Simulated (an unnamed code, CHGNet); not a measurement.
Antifluorite Na₂Te: properties by level of theory

Reference values: formation enthalpy -1.156 ± 0.09 eV/atom (measured, 298 K, copied from a table, unchecked, not corrected to a static lattice; as tabulated in Wang et al. (2021), doi:10.1038/s41598-021-94550-5).

```json
[
 {"level (code)": "CHGNet-r²SCAN", "lattice constant a (Å)": "[?]", "formation enthalpy (eV/atom)": "-1.131"},
 {"level (code)": "r²SCAN (unnamed code)", "lattice constant a (Å)": "7.279", "formation enthalpy (eV/atom)": "-1.128"},
 {"level (code)": "HSE06 (unnamed code)", "lattice constant a (Å)": "[?]", "formation enthalpy (eV/atom)": "[?]"}
]
```

Q: Some entries are withheld; supply them.

A: 
- CHGNet-r²SCAN, lattice constant a (Å): 7.310
- HSE06 (unnamed code), lattice constant a (Å): 7.287
- HSE06 (unnamed code), formation enthalpy (eV/atom): -1.063

Machine-learned potentials (CHGNet-r²SCAN) are trained on DFT data: a solid inside that data is no test of them.

Caveats: trigonal Te, which serves as reference for the formation enthalpy, has a cell well above its measured volume (r²SCAN and HSE06 alike). The unnamed code's density-functional and Hartree–Fock values are scalar-relativistic unless marked +SOC, with PAW data made under PBE.

Static lattice: no zero-point or thermal effects.
